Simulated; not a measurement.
Take Li₂O in the anti-fluorite structure (space group Fm-3m, No. 225; a = 4.626 Å) as the base. Axes: x, y, z lie along the cube axes.

Calculations: PBE, no spin-orbit coupling.

A first run, uniaxial strain ε_xx = +0.46 %, gives secant values C11 ≈ 200 GPa and C12 ≈ 17 GPa from its stress. A second run applies isotropic strain −1.39 %.

Question: What does linear elasticity predict for the bulk modulus −ΔP/(ΔV/V₀) in the second run, and what does the run give?

Answer: Linear elasticity: (C11 + 2 C12)/3 = 78 GPa. The run gives 88 GPa; any difference comes from nonlinear terms at these strains and numerical noise.

Stability against distortions was not tested.
